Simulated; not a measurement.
This concerns the energy of configuration A over configuration B. The value is E(A) − E(B).

Cell A: a cell of composition MnAl103, 2.64 g/cm³, a cell of grain boundaries in Al with one Mn atom, unstrained in plane, with a, b and their angle held at those of Al (fcc, Fm-3m); spin state with PBE: net moment 3.1 μB a cell, k-point mesh 5×4×2.
```yaml
crystal:
  lattice:
    - [8.08113, 0.00000, 0.00007]
    - [0.00000, 9.03452, 0.09181]
    - [0.00022, 0.24468, 24.41253]
  atoms:
    - { symbol: Al, position: [0.00122, 0.99679, 0.49991] }
    - { symbol: Al, position: [0.25023, 0.79591, 0.55260] }
    - { symbol: Al, position: [0.00872, 0.30158, 0.55208] }
    - { symbol: Al, position: [0.00194, 0.59924, 0.57522] }
    - { symbol: Mn, position: [0.25015, 0.50911, 0.50125] }
    - { symbol: Al, position: [0.25020, 0.40708, 0.61744] }
    - { symbol: Al, position: [0.00126, 0.19771, 0.65733] }
    - { symbol: Al, position: [0.25019, 0.09452, 0.57955] }
    - { symbol: Al, position: [0.25016, 0.00084, 0.69374] }
    - { symbol: Al, position: [0.00036, 0.89973, 0.61898] }
    - { symbol: Al, position: [0.00071, 0.50018, 0.69202] }
    - { symbol: Al, position: [0.99940, 0.80076, 0.73041] }
    - { symbol: Al, position: [0.25016, 0.69873, 0.65907] }
    - { symbol: Al, position: [0.25015, 0.60049, 0.76860] }
    - { symbol: Al, position: [0.99979, 0.10059, 0.76830] }
    - { symbol: Al, position: [0.99981, 0.40049, 0.80511] }
    - { symbol: Al, position: [0.25015, 0.30070, 0.72994] }
    - { symbol: Al, position: [0.25016, 0.20368, 0.84081] }
    - { symbol: Al, position: [0.00048, 0.99947, 0.88005] }
    - { symbol: Al, position: [0.99963, 0.70399, 0.84100] }
    - { symbol: Al, position: [0.25016, 0.90088, 0.80589] }
    - { symbol: Al, position: [0.25018, 0.80218, 0.92065] }
    - { symbol: Al, position: [0.00051, 0.30195, 0.92003] }
    - { symbol: Al, position: [0.99960, 0.59973, 0.94716] }
    - { symbol: Al, position: [0.25018, 0.50011, 0.88002] }
    - { symbol: Al, position: [0.25014, 0.40332, 0.00032] }
    - { symbol: Al, position: [0.25020, 0.09972, 0.94718] }
    - { symbol: Al, position: [0.00009, 0.90282, 0.00013] }
    - { symbol: Al, position: [0.25006, 0.78768, 0.44784] }
    - { symbol: Al, position: [0.00700, 0.29138, 0.44796] }
    - { symbol: Al, position: [0.00370, 0.59247, 0.42416] }
    - { symbol: Al, position: [0.25008, 0.40145, 0.38265] }
    - { symbol: Al, position: [0.00071, 0.19459, 0.34239] }
    - { symbol: Al, position: [0.25010, 0.08865, 0.41999] }
    - { symbol: Al, position: [0.25012, 0.99912, 0.30621] }
    - { symbol: Al, position: [0.00027, 0.89463, 0.38106] }
    - { symbol: Al, position: [0.00050, 0.49859, 0.30794] }
    - { symbol: Al, position: [0.99945, 0.79999, 0.26968] }
    - { symbol: Al, position: [0.25012, 0.69610, 0.34099] }
    - { symbol: Al, position: [0.25013, 0.60026, 0.23161] }
    - { symbol: Al, position: [0.99984, 0.10010, 0.23168] }
    - { symbol: Al, position: [0.99990, 0.40128, 0.19501] }
    - { symbol: Al, position: [0.25013, 0.30007, 0.27012] }
    - { symbol: Al, position: [0.25013, 0.20545, 0.15930] }
    - { symbol: Al, position: [0.00043, 0.00321, 0.12006] }
    - { symbol: Al, position: [0.99985, 0.70561, 0.15919] }
    - { symbol: Al, position: [0.25012, 0.90147, 0.19434] }
    - { symbol: Al, position: [0.25010, 0.80679, 0.08003] }
    - { symbol: Al, position: [0.00035, 0.30669, 0.08070] }
    - { symbol: Al, position: [0.99932, 0.60706, 0.05277] }
    - { symbol: Al, position: [0.25010, 0.50341, 0.12007] }
    - { symbol: Al, position: [0.25008, 0.10713, 0.05278] }
    - { symbol: Al, position: [0.49907, 0.99679, 0.49991] }
    - { symbol: Al, position: [0.75020, 0.80353, 0.55263] }
    - { symbol: Al, position: [0.49175, 0.30155, 0.55208] }
    - { symbol: Al, position: [0.49843, 0.59923, 0.57523] }
    - { symbol: Al, position: [0.75014, 0.49065, 0.49948] }
    - { symbol: Al, position: [0.75020, 0.40296, 0.61651] }
    - { symbol: Al, position: [0.49906, 0.19771, 0.65733] }
    - { symbol: Al, position: [0.75020, 0.10150, 0.57819] }
    - { symbol: Al, position: [0.75016, 0.00136, 0.69284] }
    - { symbol: Al, position: [0.50002, 0.89973, 0.61899] }
    - { symbol: Al, position: [0.49961, 0.50018, 0.69203] }
    - { symbol: Al, position: [0.50090, 0.80076, 0.73041] }
    - { symbol: Al, position: [0.75016, 0.69661, 0.65767] }
    - { symbol: Al, position: [0.75015, 0.59973, 0.76820] }
    - { symbol: Al, position: [0.50052, 0.10059, 0.76830] }
    - { symbol: Al, position: [0.50050, 0.40049, 0.80511] }
    - { symbol: Al, position: [0.75016, 0.30177, 0.72917] }
    - { symbol: Al, position: [0.75016, 0.20404, 0.84077] }
    - { symbol: Al, position: [0.49989, 0.99947, 0.88005] }
    - { symbol: Al, position: [0.50068, 0.70399, 0.84100] }
    - { symbol: Al, position: [0.75016, 0.90108, 0.80551] }
    - { symbol: Al, position: [0.75018, 0.80253, 0.92062] }
    - { symbol: Al, position: [0.49984, 0.30195, 0.92003] }
    - { symbol: Al, position: [0.50081, 0.59973, 0.94716] }
    - { symbol: Al, position: [0.75018, 0.49946, 0.88001] }
    - { symbol: Al, position: [0.75014, 0.40354, 0.00023] }
    - { symbol: Al, position: [0.75020, 0.10011, 0.94710] }
    - { symbol: Al, position: [0.50020, 0.90282, 0.00013] }
    - { symbol: Al, position: [0.75008, 0.79184, 0.44781] }
    - { symbol: Al, position: [0.49309, 0.29142, 0.44797] }
    - { symbol: Al, position: [0.49650, 0.59250, 0.42416] }
    - { symbol: Al, position: [0.75008, 0.39738, 0.38340] }
    - { symbol: Al, position: [0.49953, 0.19460, 0.34239] }
    - { symbol: Al, position: [0.75009, 0.09334, 0.42085] }
    - { symbol: Al, position: [0.75012, 0.99870, 0.30696] }
    - { symbol: Al, position: [0.49991, 0.89463, 0.38106] }
    - { symbol: Al, position: [0.49974, 0.49860, 0.30794] }
    - { symbol: Al, position: [0.50081, 0.79999, 0.26968] }
    - { symbol: Al, position: [0.75012, 0.69347, 0.34232] }
    - { symbol: Al, position: [0.75013, 0.59942, 0.23190] }
    - { symbol: Al, position: [0.50042, 0.10010, 0.23168] }
    - { symbol: Al, position: [0.50035, 0.40129, 0.19501] }
    - { symbol: Al, position: [0.75012, 0.30073, 0.27071] }
    - { symbol: Al, position: [0.75013, 0.20569, 0.15936] }
    - { symbol: Al, position: [0.49976, 0.00321, 0.12006] }
    - { symbol: Al, position: [0.50040, 0.70561, 0.15919] }
    - { symbol: Al, position: [0.75012, 0.90163, 0.19466] }
    - { symbol: Al, position: [0.75010, 0.80735, 0.08018] }
    - { symbol: Al, position: [0.49986, 0.30669, 0.08070] }
    - { symbol: Al, position: [0.50084, 0.60706, 0.05277] }
    - { symbol: Al, position: [0.75010, 0.50337, 0.12030] }
    - { symbol: Al, position: [0.75008, 0.10777, 0.05275] }
```

Cell B: a cell of composition MnAl103, 2.65 g/cm³, a cell of grain boundaries in Al with one Mn atom, unstrained in plane, with a, b and their angle held at those of Al (fcc, Fm-3m); spin state with PBE: net moment 2.0 μB a cell, k-point mesh 5×4×2.
```xyz
104
Lattice="8.0811 0.0000 0.0000 0.0000 9.0326 -0.2091 -0.0001 -0.5573 24.3720" Properties=species:S:1:pos:R:3 pbc="T T T"
Al     0.0013     8.6198    12.1097
Al     1.8991     6.7802    13.3292
Al     8.0830     2.2513    13.3565
Al     0.0017     4.9667    14.0894
Al     2.0190     4.1921    12.1389
Al     2.0031     3.1596    15.0158
Al     8.0829     1.2510    15.9721
Al     1.9632     0.4153    14.1551
Al     1.9652    -0.4837    16.8415
Mn     0.0018     7.6038    14.9892
Al     8.0830     4.0083    16.8270
Al     8.0830     6.7921    17.5918
Al     1.9755     5.8650    15.8848
Al     2.0125     4.9758    18.5676
Al     8.0830     0.4639    18.7349
Al     8.0830     3.1751    19.5523
Al     2.0172     2.2384    17.7250
Al     2.0358     1.4065    20.4483
Al     8.0830     8.6173    21.2507
Al     8.0829     5.9192    20.3316
Al     2.0066     7.7033    19.4091
Al     2.0255     6.8330    22.2289
Al     8.0828     2.3156    22.3437
Al     8.0829     5.0331    22.9667
Al     2.0237     4.0969    21.3370
Al     2.0233     3.1262    24.2523
Al     2.0400     0.5230    23.0769
Al     0.0010     8.1647    -0.2049
Al     2.0432     7.1123    10.7662
Al     0.0005     2.6500    10.8235
Al     0.0005     5.3107    10.1650
Al     2.0297     3.5206     9.1935
Al     0.0004     1.6626     8.3038
Al     2.0014     0.7753    10.2996
Al     2.0207    -0.1100     7.4815
Al     0.0004     8.0337     9.1226
Al     0.0003     4.4038     7.3714
Al     0.0003     7.1167     6.4087
Al     2.0211     6.1811     8.2043
Al     2.0202     5.3035     5.5144
Al     0.0003     0.7890     5.6244
Al     0.0003     3.4998     4.6408
Al     2.0183     2.5979     6.4994
Al     2.0194     1.7239     3.8195
Al     0.0004     8.9044     2.7228
Al     0.0004     6.2369     3.7220
Al     2.0235     8.0163     4.5503
Al     2.0220     7.1256     1.7532
Al     0.0005     2.6141     1.8414
Al     0.0005     5.3051     1.1575
Al     2.0209     4.3869     2.8065
Al     2.0154     0.7760     1.2656
Al     4.0415     8.7114    12.0739
Al     6.1855     6.7801    13.3292
Al     4.0424     2.2846    13.4129
Al     4.0422     5.0198    14.0313
Al     6.0642     4.1920    12.1390
Al     6.0817     3.1596    15.0158
Al     4.0424     1.2978    15.9794
Al     6.1211     0.4154    14.1550
Al     6.1196    -0.4837    16.8414
Al     4.0424     7.6858    14.8549
Al     4.0424     4.0444    16.7701
Al     4.0424     6.8054    17.5715
Al     6.1092     5.8650    15.8848
Al     6.0724     4.9758    18.5676
Al     4.0424     0.4498    18.6827
Al     4.0424     3.1913    19.5265
Al     6.0676     2.2384    17.7249
Al     6.0490     1.4064    20.4482
Al     4.0424     8.6106    21.2214
Al     4.0424     5.9359    20.3111
Al     6.0782     7.7033    19.4090
Al     6.0590     6.8330    22.2288
Al     4.0422     2.3195    22.3348
Al     4.0424     5.0291    22.9569
Al     6.0612     4.0969    21.3370
Al     6.0598     3.1261    24.2523
Al     6.0449     0.5230    23.0769
Al     4.0416     8.1761    -0.2032
Al     6.0391     7.1126    10.7664
Al     4.0410     2.5873    10.8545
Al     4.0412     5.2744    10.1737
Al     6.0522     3.5206     9.1935
Al     4.0409     1.6583     8.3025
Al     6.0807     0.7753    10.2995
Al     6.0611    -0.1100     7.4814
Al     4.0410     8.0454     9.1166
Al     4.0409     4.4037     7.3662
Al     4.0409     7.1142     6.4064
Al     6.0608     6.1811     8.2044
Al     6.0616     5.3035     5.5144
Al     4.0409     0.7889     5.6237
Al     4.0409     3.4950     4.6445
Al     6.0634     2.5979     6.4994
Al     6.0624     1.7239     3.8195
Al     4.0409     8.9050     2.7179
Al     4.0409     6.2361     3.7185
Al     6.0583     8.0163     4.5502
Al     6.0601     7.1256     1.7532
Al     4.0410     2.6091     1.8439
Al     4.0411     5.3017     1.1526
Al     6.0610     4.3869     2.8066
Al     6.0667     0.7761     1.2656
```

Computed with an electronic-structure code (plane waves, PAW), its PAW set soft_1, cutoff 420 eV. The structures are at rest with PBE, within the held lattices. Neutral cells; Fermi-Dirac smearing of at most 0.10 eV in the solids, energies taken to zero width. Larger cells are relaxed from a start prepared with the learned potential CHGNet, on a coarser mesh till forces fall under 0.03 eV/Å, which some starts already meet. A dispersion term (D3(BJ), or D4 for r2SCAN) was computed beside these levels and is taken off wherever the name lacks it. Space groups of crystals are read within 0.01 Å. Static lattices, no vibrational contributions. The structures are the rest points that the relaxations reached, not proven lowest. No search over spin orders was made beyond those shown. No correction for cell size. Cell A has symmetry Pm within 0.02 Å and got no random move, so less symmetric positions, which may lie lower, weren't tried. Cell B has symmetry Pm within 0.02 Å and got no random move, so less symmetric positions, which may lie lower, weren't tried.

Problem. Estimate the value that PBE returns for this input.

Solution. 0.52 eV for A less B, so B lies lower.

The program is an electronic-structure code.
